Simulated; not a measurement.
The parent structure is HgS (space group P3_221, No. 154; a = 4.4649 Å, c = 9.7582 Å; made of chains). Axes: x lies along a and z along c of the hexagonal cell.

All numbers come from Kohn–Sham DFT with the PBE functional, run with PAW and 420 eV plane waves, spin-orbit coupling left out.

Base values:

| Property | Value |
|---|---|
| Shortest interatomic distance | 2.373 Å |
| Pressure | 0.00 GPa |

It is then changed as follows: the symmetric strain tensor [0.0242 -0.0140 -0.0050; -0.0140 0.0135 0.0027; -0.0050 0.0027 -0.0170]; the atoms relax in the strained cell.

Question: Estimate the effect on the shortest interatomic distance, energy relative to the base, pressure and largest internal atomic displacement.

Answer: The shortest interatomic distance falls by 0.005 Å, from 2.373 Å to 2.368 Å; the energy goes up by 1.5 meV/atom; the pressure (mean of the normal stresses, compression positive) is nearly the same (0.00 GPa against -0.01 GPa); the largest internal atomic displacement amounts to 0.036 Å.

No phonon test of stability was made. No dispersion term is included, though the crystal is made of layers, chains or molecules, so its spacings can come out too wide.
